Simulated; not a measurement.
A self-consistent single point of Y₂CN₂O₂ (P-3m1, 7 atoms in the cell) with the unnamed code.

Method: PBEsol, default PAW files made with PBE (plane waves; the unnamed code).

The change in words: from a (001) slab one cell thick, with vacuum along c (the reference), to the bulk crystal; kpoints.mp_grid.grid: 7 7 1 → 20 20 8. Reference geometry:
```
Y2CN2O2
1.0
    3.71748     0.00000     0.00000
   -1.85874     3.21944     0.00000
    0.00000     0.00000    20.51291
Y C N O
2 1 2 2
Direct
  0.33333   0.66667   0.37094
  0.66667   0.33333   0.62906
  0.00000   0.00000   0.50000
  0.00000   0.00000   0.56009
  0.00000   0.00000   0.43991
  0.33333   0.66667   0.65875
  0.66667   0.33333   0.34125
```

Reference input (self-consistent single point, DFT, PBEsol, plane waves, default PAW files made with PBE): basis.ecutwfc = 420 eV; kpoints.mp_grid.grid = 7 7 1; hamiltonian.xc = pbesol; hamiltonian.pseudopotentials = {kind: paw} (the program's default PAW files); scf.occupations.method = fermi_dirac; scf.occupations.width = 0.01 eV. This run's input differs from it in these lines:

Unnamed-code input:
```diff
@@ -4,11 +4,11 @@
     - [-1.858742, 3.219436, 0.000000]
-    - [0.000000, 0.000000, 20.512912]
+    - [0.000000, 0.000000, 8.209704]
   atoms:
-    - { symbol: Y, position_ang: [-0.000002, 2.146292, 7.608998] }
-    - { symbol: Y, position_ang: [1.858745, 1.073144, 12.903914] }
-    - { symbol: C, position_ang: [0.000000, 0.000000, 10.256518] }
-    - { symbol: N, position_ang: [0.000000, 0.000000, 11.489097] }
-    - { symbol: N, position_ang: [0.000000, 0.000000, 9.023815] }
-    - { symbol: O, position_ang: [-0.000002, 2.146292, 13.512922] }
-    - { symbol: O, position_ang: [1.858745, 1.073144, 6.999990] }
+    - { symbol: Y, position_ang: [-0.000002, 2.146292, 5.562239] }
+    - { symbol: Y, position_ang: [1.858745, 1.073144, 2.647465] }
+    - { symbol: C, position_ang: [0.000000, 0.000000, 0.000000] }
+    - { symbol: N, position_ang: [0.000000, 0.000000, 1.232687] }
+    - { symbol: N, position_ang: [0.000000, 0.000000, 6.977017] }
+    - { symbol: O, position_ang: [-0.000002, 2.146292, 3.256461] }
+    - { symbol: O, position_ang: [1.858745, 1.073144, 4.953243] }
 basis:
@@ -17,3 +17,3 @@
   mp_grid:
-    grid: [7, 7, 1]
+    grid: [20, 20, 8]
 hamiltonian:
```

Output, abridged:

```
SCF iter   1: F=—  HF=-9726.079248 eV  |F-HF|=—  |Δ(HF+E_count)|=         —  Δρ=1.20e-2  dr2=1.47e-1  ethr=1.77e-3  ⟨swp⟩=5.3  Hψ=40974  notcnv=0
all-band conjugate gradients solve this SCF's bands
preconditioner: auto → Resta (q_TF=auto, 2.421 Å⁻¹)
SCF iter   2: F=—  HF=-9726.042802 eV  |F-HF|=—  |Δ(HF+E_count)|=   3.64e-2  Δρ=3.28e-3  dr2=1.49e-2  ethr=3.06e-4  ⟨swp⟩=2.0  Hψ=17674  notcnv=0  defer=757
   [... lines left out ...]
SCF iter   5: F=—  HF=-9726.040418 eV  |F-HF|=—  |Δ(HF+E_count)|=   1.81e-5  Δρ=1.78e-4  dr2=4.42e-5  ethr=1.10e-6  ⟨swp⟩=2.0  Hψ=14400  notcnv=0  defer=757
SCF iter   6: F=—  HF=-9726.040387 eV  |F-HF|=—  |Δ(HF+E_count)|=   3.15e-5  Δρ=5.86e-5  dr2=3.81e-6  ethr=9.21e-8  ⟨swp⟩=2.0  Hψ=14863  notcnv=0  defer=757
SCF iter   7: F=—  HF=-9726.040388 eV  |F-HF|=—  |Δ(HF+E_count)|=   1.96e-6  Δρ=1.74e-5  dr2=3.50e-7  ethr=7.94e-9  ⟨swp⟩=2.0  Hψ=14255  notcnv=0  defer=757
SCF iter   8: F=-9726.040389 eV  HF=-9726.040389 eV  |F-HF|=2.22e-8  |Δ(HF+E_count)|=   1.35e-7  Δρ=4.02e-6  dr2=1.55e-8  ethr=2.08e-10  ⟨swp⟩=10.2  Hψ=42999  notcnv=0
SCF 1 converged in 8 iterations: F = -9726.040389 eV  dr2 = 1.55e-8
Free energy (F): -9726.040389 eV
Internal energy: -9726.040389 eV  (E = F + TS)
E sigma→0 (E₀):  -9726.040389 eV
Fermi energy:    9.038851 eV
--- Forces (eV/Å), atoms counted from 1 ---
  atom   1  Y     -0.00000000    -0.00000000    -0.19341194
  atom   2  Y      0.00000000     0.00000000     0.19341194
  atom   3  C     -0.00000000     0.00000000     0.00000000
  atom   4  N     -0.00000000    -0.00000000     0.20817488
  atom   5  N      0.00000000     0.00000000    -0.20817488
  atom   6  O     -0.00000000    -0.00000000     0.00608432
  atom   7  O      0.00000000     0.00000000    -0.00608432
--- Stress (GPa, compression-positive) ---
       -3.338798       0.000000      -0.000000
        0.000000      -3.338798       0.000000
       -0.000000       0.000000      -3.132449
  P = ⅓ Tr σ = -3.2700 GPa (-32.700 kbar)
  The stress holds the Pulay correction. Without it, at fixed plane waves, as pw.x and ABINIT print it: P = -3.7751 GPa
```

The run converged in 8 iterations. Against the reference slab, which has two surfaces, the free energy drops by 217 meV/atom, the largest force goes from 0.182 to 0.208 eV/Å and the gap on the mesh goes from 3.438 to 3.867 eV.

The starting cell comes from a database of computed structures (which also holds hypothetical and non-ambient phases and stackings), without a prior relaxation at this level. Its lattice was rescaled by up to half a per cent. With a pressure of about -3 GPa the cell is away from its equilibrium volume at this level. The unnamed code's pressure includes its estimate of the finite-basis (Pulay) stress. Without the estimate this run gives -3.78 GPa.

Cost on one core of a shared machine: roughly 50 s.
